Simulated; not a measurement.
A periodic model of amorphous Hf21O42H4 on hcp Ru (0001): The frame is taken from a snapshot of dynamics held at 300 K (mean kinetic temperature of the stretch 355 K), run with the CHGNet potential and a short-range wall. O atoms were pushed apart under 1.9 Å during the dynamics, to hinder bonds among them. The film was packed at a set density and make-up, and crystal atoms are held in the hot stages. The stretch lasted under a few ps.

```yaml
crystal:
  lattice:
    - [8.16420, 0.00000, 0.00000]
    - [0.00000, 9.42721, 0.00000]
    - [0.00000, 0.00000, 19.75449]
  atoms:
    - { symbol: Ru, position: [0.18965, 0.04939, 0.99728] }
    - { symbol: Ru, position: [0.98946, 0.28654, 0.01179] }
    - { symbol: Ru, position: [0.18331, 0.56154, 0.01954] }
    - { symbol: Ru, position: [0.01500, 0.79800, 0.02188] }
    - { symbol: Ru, position: [0.49328, 0.04333, 0.00791] }
    - { symbol: Ru, position: [0.31960, 0.31219, 0.01604] }
    - { symbol: Ru, position: [0.51669, 0.56749, 0.02293] }
    - { symbol: Ru, position: [0.34047, 0.80156, 0.02146] }
    - { symbol: Ru, position: [0.83820, 0.05482, 0.01848] }
    - { symbol: Ru, position: [0.63927, 0.30420, 0.01601] }
    - { symbol: Ru, position: [0.85186, 0.56113, 0.00796] }
    - { symbol: Ru, position: [0.67283, 0.80020, 0.02895] }
    - { symbol: Ru, position: [0.01211, 0.14783, 0.11560] }
    - { symbol: Ru, position: [0.16461, 0.38813, 0.12701] }
    - { symbol: Ru, position: [0.99629, 0.63017, 0.13200] }
    - { symbol: Ru, position: [0.18533, 0.90940, 0.11405] }
    - { symbol: Ru, position: [0.35501, 0.14131, 0.11400] }
    - { symbol: Ru, position: [0.50420, 0.40148, 0.12574] }
    - { symbol: Ru, position: [0.33140, 0.65459, 0.13364] }
    - { symbol: Ru, position: [0.50949, 0.91198, 0.13238] }
    - { symbol: Ru, position: [0.68719, 0.13743, 0.11884] }
    - { symbol: Ru, position: [0.82407, 0.38568, 0.11090] }
    - { symbol: Ru, position: [0.67661, 0.64037, 0.13132] }
    - { symbol: Ru, position: [0.85291, 0.89912, 0.12710] }
    - { symbol: Ru, position: [0.19787, 0.06689, 0.22678] }
    - { symbol: Ru, position: [0.99671, 0.31193, 0.22648] }
    - { symbol: Ru, position: [0.17837, 0.56050, 0.23769] }
    - { symbol: Ru, position: [0.04303, 0.83510, 0.22990] }
    - { symbol: Ru, position: [0.51425, 0.07355, 0.23784] }
    - { symbol: Ru, position: [0.33436, 0.32416, 0.23399] }
    - { symbol: Ru, position: [0.51599, 0.57014, 0.23837] }
    - { symbol: Ru, position: [0.35698, 0.82629, 0.24434] }
    - { symbol: Ru, position: [0.83689, 0.07899, 0.22885] }
    - { symbol: Ru, position: [0.67537, 0.32446, 0.23237] }
    - { symbol: Ru, position: [0.85830, 0.56330, 0.23950] }
    - { symbol: Ru, position: [0.68587, 0.80690, 0.23750] }
    - { symbol: Ru, position: [0.01498, 0.15260, 0.33755] }
    - { symbol: Ru, position: [0.14525, 0.40984, 0.33822] }
    - { symbol: Ru, position: [0.98438, 0.68251, 0.33835] }
    - { symbol: Ru, position: [0.17274, 0.90501, 0.34466] }
    - { symbol: Ru, position: [0.31534, 0.16065, 0.33686] }
    - { symbol: Ru, position: [0.49840, 0.39116, 0.34746] }
    - { symbol: Ru, position: [0.32115, 0.64138, 0.34905] }
    - { symbol: Ru, position: [0.51270, 0.90690, 0.35324] }
    - { symbol: Ru, position: [0.68411, 0.16357, 0.33599] }
    - { symbol: Ru, position: [0.83952, 0.40620, 0.34576] }
    - { symbol: Ru, position: [0.64628, 0.64600, 0.34901] }
    - { symbol: Ru, position: [0.82864, 0.91046, 0.33132] }
    - { symbol: Hf, position: [0.36066, 0.97399, 0.53155] }
    - { symbol: Hf, position: [0.06471, 0.70807, 0.49521] }
    - { symbol: Hf, position: [0.28066, 0.78785, 0.88814] }
    - { symbol: Hf, position: [0.05914, 0.48898, 0.89053] }
    - { symbol: Hf, position: [0.75850, 0.74905, 0.86004] }
    - { symbol: Hf, position: [0.75305, 0.78548, 0.66640] }
    - { symbol: Hf, position: [0.37560, 0.60127, 0.61716] }
    - { symbol: Hf, position: [0.34834, 0.91099, 0.71576] }
    - { symbol: Hf, position: [0.23483, 0.36827, 0.46570] }
    - { symbol: Hf, position: [0.64784, 0.41506, 0.72845] }
    - { symbol: Hf, position: [0.33764, 0.25461, 0.64052] }
    - { symbol: Hf, position: [0.70423, 0.12107, 0.59706] }
    - { symbol: Hf, position: [0.52445, 0.47755, 0.89128] }
    - { symbol: Hf, position: [0.81828, 0.15445, 0.85972] }
    - { symbol: Hf, position: [0.98546, 0.45649, 0.61546] }
    - { symbol: Hf, position: [0.68828, 0.76143, 0.51058] }
    - { symbol: Hf, position: [0.73571, 0.38839, 0.48333] }
    - { symbol: Hf, position: [0.02413, 0.07831, 0.68867] }
    - { symbol: Hf, position: [0.98142, 0.05885, 0.48463] }
    - { symbol: Hf, position: [0.06010, 0.67778, 0.75495] }
    - { symbol: Hf, position: [0.22292, 0.16831, 0.83406] }
    - { symbol: O, position: [0.99181, 0.47914, 0.51396] }
    - { symbol: O, position: [0.28474, 0.57292, 0.89893] }
    - { symbol: O, position: [0.27275, 0.42173, 0.57164] }
    - { symbol: O, position: [0.99862, 0.09556, 0.79314] }
    - { symbol: O, position: [0.77455, 0.35917, 0.59101] }
    - { symbol: O, position: [0.14512, 0.60186, 0.66554] }
    - { symbol: O, position: [0.77718, 0.99781, 0.68391] }
    - { symbol: O, position: [0.45190, 0.99082, 0.80128] }
    - { symbol: O, position: [0.57860, 0.61290, 0.56137] }
    - { symbol: O, position: [0.17843, 0.89842, 0.46282] }
    - { symbol: O, position: [0.49129, 0.37108, 0.46093] }
    - { symbol: O, position: [0.89502, 0.86386, 0.47626] }
    - { symbol: O, position: [0.10690, 0.87988, 0.70468] }
    - { symbol: O, position: [0.43020, 0.44341, 0.68101] }
    - { symbol: O, position: [0.35831, 0.33316, 0.85104] }
    - { symbol: O, position: [0.27679, 0.76280, 0.79004] }
    - { symbol: O, position: [0.23320, 0.59901, 0.44845] }
    - { symbol: O, position: [0.77723, 0.94917, 0.87929] }
    - { symbol: O, position: [0.82078, 0.75924, 0.75972] }
    - { symbol: O, position: [0.50289, 0.75667, 0.67987] }
    - { symbol: O, position: [0.07404, 0.28297, 0.65822] }
    - { symbol: O, position: [0.80473, 0.55731, 0.90414] }
    - { symbol: O, position: [0.26778, 0.16402, 0.73423] }
    - { symbol: O, position: [0.07193, 0.49113, 0.79163] }
    - { symbol: O, position: [0.51981, 0.88757, 0.46426] }
    - { symbol: O, position: [0.65607, 0.29447, 0.91005] }
    - { symbol: O, position: [0.24928, 0.75822, 0.56232] }
    - { symbol: O, position: [0.02462, 0.72119, 0.86440] }
    - { symbol: O, position: [0.56908, 0.21418, 0.67425] }
    - { symbol: O, position: [0.20713, 0.15997, 0.49541] }
    - { symbol: O, position: [0.52751, 0.74316, 0.88867] }
    - { symbol: O, position: [0.02495, 0.27188, 0.88156] }
    - { symbol: O, position: [0.71971, 0.25855, 0.78508] }
    - { symbol: O, position: [0.94195, 0.06178, 0.58411] }
    - { symbol: O, position: [0.60964, 0.54649, 0.80324] }
    - { symbol: O, position: [0.76435, 0.17474, 0.48666] }
    - { symbol: O, position: [0.61170, 0.91424, 0.58129] }
    - { symbol: O, position: [0.46911, 0.16625, 0.55809] }
    - { symbol: O, position: [0.25899, 0.02558, 0.62762] }
    - { symbol: O, position: [0.72563, 0.59890, 0.44595] }
    - { symbol: O, position: [0.88112, 0.70921, 0.58715] }
    - { symbol: O, position: [0.83141, 0.53948, 0.68861] }
    - { symbol: H, position: [0.26447, 0.99798, 0.91683] }
    - { symbol: H, position: [0.99429, 0.97246, 0.96952] }
    - { symbol: H, position: [0.51390, 0.06891, 0.37586] }
    - { symbol: H, position: [0.52640, 0.06525, 0.79005] }
```

All values below come from PBE, scalar-relativistic without spin-orbit coupling (plane waves to 420 eV, PAW). Sampling: a 2×2×1 Γ-centred mesh; Fermi-Dirac width 0.1 eV; no spin polarisation.

### Question
What static pressure (without the ions' kinetic part) does the frame have on this sampling and cutoff?

### Answer
2.78 GPa

### Question
Give the DFT forces beside those of the CHGNet potential, and the mean absolute difference of the components.

### Answer

```tsv
atom	Fx	Fy	Fz	Fx CHGNet	Fy CHGNet	Fz CHGNet
Ru1	-0.88	-0.18	0.20	-0.51	0.15	-0.56
Ru2	0.93	1.48	-1.17	0.34	0.88	-0.14
Ru3	-0.02	-0.23	0.89	-0.24	-0.53	0.64
Ru4	-1.03	0.59	-0.40	-0.45	0.06	-0.17
Ru5	1.87	0.23	1.48	0.63	0.08	0.35
Ru6	0.37	-0.08	0.45	0.11	-0.04	0.12
Ru7	-0.85	-0.09	1.35	-0.15	-0.44	0.36
Ru8	1.01	0.11	0.85	0.65	0.10	0.08
Ru9	-0.45	-0.59	-0.80	0.07	-0.51	-1.11
Ru10	1.54	-0.51	-1.14	0.11	-0.34	-0.62
Ru11	-0.93	-0.17	1.15	-0.10	-0.16	0.89
Ru12	0.25	0.78	-0.63	0.17	0.46	-0.13
Ru13	0.38	-0.91	1.29	0.95	-0.42	0.63
Ru14	0.77	0.96	-1.18	0.35	0.51	-0.64
Ru15	1.50	0.75	-1.86	0.35	0.45	-0.80
Ru16	-0.35	-0.75	1.52	-0.37	-0.30	0.75
Ru17	-0.53	0.77	1.09	-0.22	0.85	0.31
Ru18	-0.75	-0.02	-0.43	-0.57	-0.06	0.09
Ru19	1.15	-0.44	-0.22	0.32	-0.21	-0.16
Ru20	0.10	-1.99	-0.64	0.37	-1.16	-0.28
Ru21	-2.24	0.56	0.58	-1.12	0.42	0.44
Ru22	1.04	1.38	1.02	0.38	0.79	0.62
Ru23	0.54	-0.30	-0.05	0.17	0.05	-0.25
Ru24	-0.46	-0.78	-0.09	-0.19	-0.70	0.14
Ru25	-1.36	0.73	0.37	-0.79	0.30	-0.09
Ru26	0.43	0.41	0.32	-0.22	-0.20	0.34
Ru27	-0.51	1.94	-0.46	0.21	1.06	-0.33
Ru28	-2.07	-1.19	0.30	-0.77	-0.64	-0.01
Ru29	-0.39	0.18	-0.41	0.09	-0.07	-0.24
Ru30	0.58	-0.98	0.23	0.44	-0.16	-0.10
Ru31	-1.09	-0.36	0.29	-0.37	-0.24	0.22
Ru32	-0.50	-0.79	-0.37	-0.06	-0.40	0.06
Ru33	1.03	-0.85	0.63	0.73	-0.53	-0.01
Ru34	-0.16	-0.01	0.47	-0.22	0.35	-0.19
Ru35	-2.39	0.58	-0.21	-0.73	0.02	0.05
Ru36	-1.38	0.54	-0.66	-0.14	0.37	-0.37
Ru37	-1.06	-0.48	-0.55	-0.41	-0.17	-0.05
Ru38	0.44	-1.02	-0.53	-0.04	-0.08	0.49
Ru39	1.04	-1.43	-0.55	0.32	-0.63	0.06
Ru40	0.14	0.46	0.19	0.29	0.04	0.24
Ru41	1.35	-0.20	0.54	0.87	-0.13	0.42
Ru42	0.03	0.61	-0.30	-0.02	0.12	-0.35
Ru43	0.37	0.48	0.08	0.05	0.24	-0.03
Ru44	-0.15	-1.98	-0.66	-0.31	-0.88	-0.23
Ru45	0.42	-0.24	1.06	-0.06	0.41	0.47
Ru46	0.27	-1.01	-1.06	-0.13	-0.18	0.01
Ru47	1.49	0.22	-0.55	0.29	-0.11	-0.34
Ru48	1.64	0.62	1.20	0.36	0.09	0.75
Hf49	-0.59	-0.01	-0.52	-0.51	-0.05	-0.61
Hf50	1.30	0.55	1.74	1.18	0.32	1.02
Hf51	0.18	-0.79	0.57	0.24	-0.10	0.96
Hf52	-1.22	0.11	-0.84	-0.75	0.10	0.05
Hf53	0.61	-0.02	-0.98	0.28	-0.06	-0.12
Hf54	-1.55	0.07	-1.46	-0.99	0.11	-1.22
Hf55	-0.50	0.62	-0.80	-0.59	0.88	-0.77
Hf56	0.14	0.05	-0.75	-0.24	0.03	-0.69
Hf57	1.64	0.85	1.35	1.38	0.88	0.93
Hf58	0.71	-0.59	-1.43	0.88	-0.86	-1.20
Hf59	1.25	-0.38	-0.99	1.09	-0.56	-0.76
Hf60	-2.70	1.48	0.43	-2.27	1.20	0.66
Hf61	0.03	-0.64	-0.51	-0.23	-0.50	0.15
Hf62	-0.40	0.47	0.52	-0.55	0.32	0.74
Hf63	0.29	1.12	1.02	0.32	1.12	0.91
Hf64	-1.37	0.72	-0.98	-0.65	0.62	-1.01
Hf65	-0.99	0.52	1.12	-0.74	0.68	0.22
Hf66	-0.13	-0.50	0.00	-0.34	-0.21	0.13
Hf67	0.67	0.66	-1.37	0.96	0.51	-1.16
Hf68	-0.34	0.01	-0.75	-0.44	0.21	-0.83
Hf69	0.39	0.45	0.12	0.40	0.39	0.74
O70	0.19	-0.20	-1.38	0.17	-0.22	-0.93
O71	0.01	0.17	0.81	0.37	-0.04	0.02
O72	-0.44	-0.11	-0.57	-0.39	-0.27	-0.53
O73	0.55	-0.45	-0.51	0.47	-0.44	-1.02
O74	-0.96	-1.44	-1.00	-0.98	-1.19	-1.06
O75	0.08	-0.12	0.11	0.09	-0.21	0.09
O76	0.99	0.06	0.40	0.98	-0.15	0.13
O77	-0.94	-0.36	1.07	-0.70	-0.19	0.51
O78	-0.62	-0.87	0.81	-0.81	-0.83	0.70
O79	0.20	1.07	-0.82	0.07	1.06	0.07
O80	-0.59	0.35	-0.93	-0.33	0.29	0.05
O81	-1.46	-0.43	-0.60	-1.40	-0.29	0.07
O82	-0.66	-0.26	0.35	-0.58	-0.34	0.26
O83	0.08	0.32	1.03	0.01	0.37	0.98
O84	-0.05	-0.43	0.28	-0.11	-0.38	-0.20
O85	0.80	0.42	-1.50	0.88	0.11	-1.34
O86	1.21	-0.99	-1.41	0.68	-1.09	-0.60
O87	-0.20	1.37	0.33	-0.03	1.02	-0.25
O88	0.39	0.33	1.48	0.26	0.36	0.98
O89	-0.59	0.34	0.55	-0.50	0.13	0.50
O90	-0.19	-0.33	-0.27	-0.02	-0.22	-0.30
O91	0.23	-1.16	0.83	0.03	-0.78	0.16
O92	-0.09	-1.28	0.53	0.01	-0.91	0.16
O93	-0.04	-1.48	0.51	-0.01	-1.33	0.40
O94	-0.18	0.02	-1.33	0.01	-0.15	-0.31
O95	-0.10	-0.06	0.86	0.11	-0.03	0.30
O96	0.34	0.21	0.23	0.50	0.14	0.31
O97	0.81	0.62	0.40	0.59	0.57	-0.10
O98	0.46	-0.44	0.21	0.23	-0.16	0.01
O99	-0.95	0.18	-0.09	-0.77	0.07	0.08
O100	-1.06	-0.24	0.82	-0.84	-0.15	0.03
O101	0.14	0.48	1.29	0.30	0.28	0.23
O102	0.28	-0.51	0.11	0.21	-0.25	-0.07
O103	1.01	0.07	-0.13	0.90	-0.07	-0.15
O104	-0.14	0.18	-0.12	-0.32	0.25	-0.24
O105	0.66	-0.52	0.10	0.53	-0.47	0.51
O106	-0.01	0.20	0.53	0.13	0.39	0.51
O107	0.45	-0.48	-0.15	0.28	-0.55	-0.07
O108	0.82	0.34	0.44	0.64	0.30	0.39
O109	0.54	-0.06	-0.62	0.27	-0.24	0.08
O110	0.49	0.51	-1.29	0.33	0.49	-0.75
O111	-0.78	0.05	0.62	-0.69	-0.11	0.44
H112	-0.31	0.91	-0.27	-0.22	0.35	0.03
H113	0.48	-0.38	-0.32	-0.04	-0.01	0.20
H114	-0.27	1.68	0.78	-0.18	0.37	0.52
H115	0.89	1.10	-0.27	0.99	1.01	-0.27
```
(forces in eV/Å)
Mean absolute difference 0.339 eV/Å against an r.m.s. DFT component of 0.82 eV/Å.
